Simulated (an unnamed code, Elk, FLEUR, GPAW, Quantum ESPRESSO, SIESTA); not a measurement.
**AlCuNi₆ (P4/mmm, 8 atoms in the cell) computed with different codes at matched settings**

Self-consistent single point.

```yaml
crystal:
  lattice:
    - [3.54276, 0.00000, 0.00000]
    - [0.00000, 3.54276, 0.00000]
    - [0.00000, 0.00000, 7.09129]
  atoms:
    - { symbol: Al, position: [0.00000, 0.00000, 0.00000] }
    - { symbol: Cu, position: [0.00000, 0.00000, 0.50000] }
    - { symbol: Ni, position: [0.50000, 0.50000, 0.00000], spin: 2.0 }
    - { symbol: Ni, position: [0.50000, 0.50000, 0.50000], spin: 2.0 }
    - { symbol: Ni, position: [0.50000, 0.00000, 0.25060], spin: 2.0 }
    - { symbol: Ni, position: [0.50000, 0.00000, 0.74940], spin: 2.0 }
    - { symbol: Ni, position: [0.00000, 0.50000, 0.25060], spin: 2.0 }
    - { symbol: Ni, position: [0.00000, 0.50000, 0.74940], spin: 2.0 }
```
(The spins are starting values, not results.)

All programs got the same cell, k-point mesh and kind of occupations, and the same starting moments (in the unnamed code's words: kpoints.mp_grid.grid = 5 5 3; magnetization.spin_polarized = true; scf.occupations.method = gaussian; scf.occupations.width = 0.0037 Ry); potentials, basis and cutoffs are each program's usual ones.

```tsv
code	model	pressure (GPa)	largest force (eV/Å)	size of the net moment (μB/atom)	k-points	cutoff
unnamed code	LDA (PW92), PAW files made with PBE	-13.38	0.137	0.26	12	30.9 Ry
GPAW	LDA (Perdew-Wang 92), GPAW PAW datasets LDA (gpaw-data 1.0.1)	-12.05	0.127	0.26	12	800 eV
SIESTA	LDA PW92, numerical atomic orbitals DZP, PseudoDojo LDA standard norm-conserving potentials (rewritten from UPF to PSML)	-14.55	0.185	0.27	38	grid 300 Ry
Quantum ESPRESSO	LDA (PZ), PSlibrary PAW (LDA) pseudopotentials	-13.14	0.139	0.26	12	55 Ry
FLEUR	LDA (Vosko-Wilk-Nusair), all-electron FLAPW (FLEUR), scalar-relativistic valence	–	0.141	0.25	12	Kmax 3.7 1/bohr
Elk	LDA (PW92), all-electron FP-LAPW, Elk's shipped species files, APW+lo basis with extra local orbitals	–	–	0.26	12	rgkmax 7.5
```

A dash marks a value that a program does not give, or that is left out as unsure.

The spread over the programs that give each value: pressure within 2.50 GPa; largest force within 0.058 eV/Å; size of the net moment within 0.02 μB/atom.

The starting cell comes from a database of computed structures (which also holds hypothetical and non-ambient phases and stackings), without a prior relaxation at this level. On the unnamed code's run: The nickel moments shrank far below their start of 2 μB, which was set high on purpose: nickel alloys are itinerant ferromagnets with small moments, and all six programs end at nearly the same net moment. In the base run, with a pressure of about -13 GPa the cell is away from its equilibrium volume at this level. Without a gap this mesh is coarse (it stands for a supercell whose shortest vector is 18 Å).

Q: Why do the programs differ, and what cannot be compared?

A: Differences of this kind can come from the potentials, where these differ, and from what each basis and cutoff leave unconverged. The valence holds different numbers of electrons (unnamed code 130, GPAW 110, SIESTA 130, Quantum ESPRESSO 74, FLEUR 110). The zero of total energies and Fermi levels follows the potentials and each program's conventions, so they are not compared here. SIESTA uses small atom-centred bases, whose incompleteness enters pressures, forces and empty levels differently from a plane-wave cutoff. FLEUR and Elk treat all electrons, but the usual bases taken here (sphere radii, linearisation, local orbitals, empty states) were not tested for convergence, so the values are no reference for the others. The unnamed code's pressure is given at a fixed set of plane waves, as the other plane-wave codes print theirs; with its correction for the finite basis it is -13.31 GPa. The unnamed code's smearing width was typed in Ry to four decimals, so it matches the others to a few per cent. The same LDA comes in different parametrisations, which differ slightly. Site moments depend on each program's spheres or projections; the total moment of the cell does not. The programs reduce the same mesh by symmetry to different extents, which changes the work and not the result. In the pressure, GPAW (by 1.08) and SIESTA (by 1.41) lie more than 1 GPa from the median of the plane-wave programs.

The shared mesh is coarse (it stands for a supercell whose shortest vector is 18 Å), so the values are not converged in it.

Left out of this page: ABINIT (stopped by limits of time or memory).

Keys are those of the unnamed code.
